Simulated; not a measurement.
Defect migration in amorphous Hf10Si10O40 (a melt-quenched model of 60 atoms): interstitial H, charge state +1. The step: a concerted move, in which H travels most; the atom moves 2.96 Å along (-0.16, -0.09, -0.26) of the unit cell; the moving atom starts with neighbours O at 0.98 Å and ends with O at 1.01, O at 1.54 Å. A PBE band (plane-wave PAW, the Γ point alone, 60 host sites, 125 SCF runs with any check of the saddle's order, static, no finite-size correction) gives a forward barrier of 0.94 eV. The saddle point's order was not checked. The charge state is imposed; whether it is stable for some Fermi level was not computed. Sites that were not tried may lie lower. The start lies 0.14 eV above the lowest site run (PBE).

Single points at the band's start and saddle point can refine it. Rough cost of one point, in units of the band's mean SCF on the same machine:

```json
[
 {"Level": "PBE, a 2×2×2 k-point mesh shifted by half a step", "Cost of one point": "about 7"},
 {"Level": "r2SCAN at 500 eV, the Γ point alone", "Cost of one point": "about 4"}
]
```

Question: Which of these move the barrier by more than 0.1 eV, and how far does each move it?

Answer: Not one does. PBE, a 2×2×2 k-point mesh shifted by half a step: 0.00 eV; r2SCAN at 500 eV, the Γ point alone: +0.08 eV. Each functional is compared with PBE at the same k-points.

The program is a quantum-chemistry and plane-wave code.
